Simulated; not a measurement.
A structure of (Ge,Sn) alloy cell Sn15Ge2 (type-II clathrate frame start) off equilibrium:

```xyz
34
Lattice="0.0174 8.9088 8.8999 8.9250 -0.0024 8.9197 8.9239 8.9275 -0.0013" Properties=species:S:1:pos:R:3 pbc="T T T"
Sn     0.0135     0.0137     0.0476
Sn     4.5231     4.4841     4.5717
Sn     6.0732    11.6399    11.7168
Sn    10.6443    10.5772    16.1790
Sn    11.7749     6.0814    11.7427
Sn    16.1852    16.1899    16.1989
Ge     6.0096     6.1628     6.1270
Sn    10.7377    16.2402    10.5866
Ge    11.8250    11.7930     6.0504
Sn    16.1570    10.5540    10.6849
Sn     8.8448    12.3870    12.3449
Sn     9.8947     4.4357     7.8387
Sn     8.9929     5.4629    12.3753
Sn     7.9572    13.4246     7.8620
Sn     8.5914     5.5514     5.4881
Sn    10.0441    13.4679     9.9142
Sn     9.1952    12.2945     5.4798
Sn     7.8319     4.3947     9.9243
Sn    12.5806     8.7667    12.5213
Sn     7.7194     9.8889     4.5877
Sn    12.4077     9.1931     5.4299
Sn     7.9009     7.9521    13.4464
Ge     5.5138     8.5960     5.5850
Sn    10.0414     9.9329    13.3857
Sn     5.4220     8.7862    12.1120
Sn     9.9445     7.9258     4.4688
Sn    12.4438    12.4299     8.6337
Ge     4.3567     7.8865     9.7615
Sn     5.5069    12.2574     8.9166
Sn    13.4022     7.9758     7.8771
Sn     5.4775     5.6275     8.7522
Sn    13.3342    10.0114     9.9825
Sn    12.3915     5.4659     8.9652
Sn     4.4545     9.7831     7.8060
```

Level of theory: r2SCAN (plane waves to 500 eV, PAW). Scalar-relativistic, without spin–orbit coupling. Its k-point mesh 3×3×3, Fermi–Dirac width 0.01 eV.

Problem. What forces act on the atoms (eV/Å, in the order given), and what is the pressure?

Solution. 
```
atom      Fx      Fy      Fz
----  ------  ------  ------
Sn1    0.093   0.031   0.047
Sn2   -0.243  -0.090  -0.211
Sn3    0.136  -0.012  -0.019
Sn4   -0.386  -0.158  -0.102
Sn5    0.073  -0.083   0.132
Sn6    0.082   0.155   0.081
Ge7    0.057  -0.096  -0.101
Sn8   -0.395  -0.059  -0.177
Ge9    0.136   0.057  -0.056
Sn10  -0.219  -0.044  -0.255
Sn11  -0.134  -0.214  -0.200
Sn12   0.051  -0.149   0.167
Sn13   0.140   0.162  -0.130
Sn14   0.075   0.135   0.031
Sn15   0.342   0.026   0.060
Sn16  -0.055   0.243  -0.005
Sn17  -0.263   0.005   0.161
Sn18   0.240  -0.188   0.146
Sn19  -0.538  -0.031  -0.389
Sn20   0.536  -0.066  -0.410
Sn21  -0.205  -0.259   0.040
Sn22  -0.027  -0.300   0.011
Ge23   0.100   0.162   0.057
Sn24   0.055   0.155   0.386
Sn25   0.222   0.535   0.223
Sn26  -0.117   0.189  -0.160
Sn27  -0.412  -0.213   0.172
Ge28  -0.108  -0.073   0.287
Sn29   0.182   0.081   0.190
Sn30   0.191  -0.056   0.091
Sn31   0.105   0.026  -0.076
Sn32   0.655  -0.101   0.011
Sn33  -0.196   0.102  -0.036
Sn34  -0.172   0.129   0.036
```

Pressure: -2.69 GPa.
